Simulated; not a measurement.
An armchair WS2 nanoribbon, N = 9, bare edges, off equilibrium:

```
CELL_PARAMETERS angstrom
     24.00000     0.00000     0.00000
      0.00000    14.50000     0.00000
      0.00000     0.00000     5.50792
ATOMIC_POSITIONS crystal
  S  0.23500 0.39264 0.66667
  W  0.23500 0.50000 0.33333
  S  0.23500 0.60736 0.66667
  S  0.30125 0.39264 0.16667
  W  0.30125 0.50000 0.83333
  S  0.30125 0.60736 0.16667
  S  0.36750 0.39264 0.66667
  W  0.36750 0.50000 0.33333
  S  0.36750 0.60736 0.66667
  S  0.43375 0.39264 0.16667
  W  0.43375 0.50000 0.83333
  S  0.43375 0.60736 0.16667
  S  0.50000 0.39264 0.66667
  W  0.50000 0.50000 0.33333
  S  0.50000 0.60736 0.66667
  S  0.56625 0.39264 0.16667
  W  0.56625 0.50000 0.83333
  S  0.56625 0.60736 0.16667
  S  0.63250 0.39264 0.66667
  W  0.63250 0.50000 0.33333
  S  0.63250 0.60736 0.66667
  S  0.69875 0.39264 0.16667
  W  0.69875 0.50000 0.83333
  S  0.69875 0.60736 0.16667
  S  0.76500 0.39264 0.66667
  W  0.76500 0.50000 0.33333
  S  0.76500 0.60736 0.66667
```

Calculation: PBE (plane waves to 420 eV, PAW). Mesh 1×1×6. No spin polarisation, so a magnetic state wasn't tested. It repeats along c; a and b span vacuum. An idealised model, cut from the flat sheet. Values not marked SOC lack spin–orbit coupling. Fermi–Dirac width 0.02 eV.

Q: What forces act on the atoms (eV/Å, in the order given)?

A: 
| atom | Fx | Fy | Fz |
|---|---|---|---|
| S1 | -0.629 | 0.466 | -1.041 |
| W2 | 2.292 | 0.000 | 1.956 |
| S3 | -0.629 | -0.466 | -1.041 |
| S4 | -0.573 | -0.098 | -0.165 |
| W5 | -0.468 | 0.000 | 0.627 |
| S6 | -0.573 | 0.098 | -0.165 |
| S7 | 0.064 | -0.335 | -0.007 |
| W8 | 0.135 | 0.000 | -0.163 |
| S9 | 0.064 | 0.335 | -0.007 |
| S10 | -0.045 | -0.352 | 0.039 |
| W11 | 0.047 | 0.000 | -0.128 |
| S12 | -0.045 | 0.352 | 0.039 |
| S13 | 0.000 | -0.357 | 0.010 |
| W14 | 0.000 | 0.000 | 0.096 |
| S15 | 0.000 | 0.357 | 0.010 |
| S16 | 0.045 | -0.352 | 0.039 |
| W17 | -0.047 | 0.000 | -0.128 |
| S18 | 0.045 | 0.352 | 0.039 |
| S19 | -0.064 | -0.335 | -0.007 |
| W20 | -0.135 | 0.000 | -0.163 |
| S21 | -0.064 | 0.335 | -0.007 |
| S22 | 0.573 | -0.098 | -0.165 |
| W23 | 0.468 | 0.000 | 0.627 |
| S24 | 0.573 | 0.098 | -0.165 |
| S25 | 0.629 | 0.466 | -1.041 |
| W26 | -2.292 | 0.000 | 1.956 |
| S27 | 0.629 | -0.466 | -1.041 |
